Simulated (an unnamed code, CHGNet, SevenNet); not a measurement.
# NbO2 (I4₁/a, No. 88): equilibrium volume per atom by level of theory

No measured value is used here.

| level (code) | value (Å³/atom) |
|---|---|
| CHGNet 0.3.0 | 12.24 |
| SevenNet-0 | 12.25 |
| SevenNet-l3i5 | 12.24 |
| LDA (unnamed code) | 11.34 |
| PBEsol (unnamed code) | … |

### Question
Complete the blanks.

### Answer

- PBEsol (unnamed code), value (Å³/atom): 11.60

The crystal itself was run without spin with LDA, PBEsol; a magnetic state was not tried in these runs. CHGNet 0.3.0, SevenNet-0, SevenNet-l3i5, LDA, PBEsol: the relaxation could not lower the start's symmetry, so the cell can be a saddle point above a distorted one. The unnamed code's density-functional and Hartree–Fock values are scalar-relativistic unless marked +SOC, with PAW data made under PBE.

Machine-learned potentials (CHGNet 0.3.0, SevenNet-0, SevenNet-l3i5) are trained on DFT data: a solid inside that data is no test of them.
